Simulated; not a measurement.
## A computed series for NaI: response to strain

Take NaI in the rock salt structure (space group Fm-3m, No. 225; a = 6.528 Å) as the base. Axes: x, y, z lie along the cube axes.

Strains are applied to the cell and any free atomic positions relax; under biaxial strain the out-of-plane vector relaxes too.

The values are results of PBE (PAW; 420 eV plane waves; no spin-orbit coupling), not measurements.

Notes on the quantities. energy relative to the base: free energy F.

| biaxial strain, plane normal [001], relaxed out of plane (%) | energy relative to the base (meV/atom) |
|---|---|
| 0 | 0.0 |
| 0.5 | 0.2 |
| 1 | 0.7 |
| 1.5 | 1.5 |
| 2 | ? |
| 2.5 | 4.0 |
| 3 | 5.6 |

Task: Fit ΔE = Aε² + Bε³ (ε in %) to the rows shown and predict the withheld row.

Result: Least squares on the printed values gives A = 0.724 and B = -0.034 meV/atom (largest residual 0.0 meV/atom); this predicts 2.6 meV/atom, and the run gives 2.6 meV/atom, in agreement.

Whether these cells are dynamically stable was not tested.
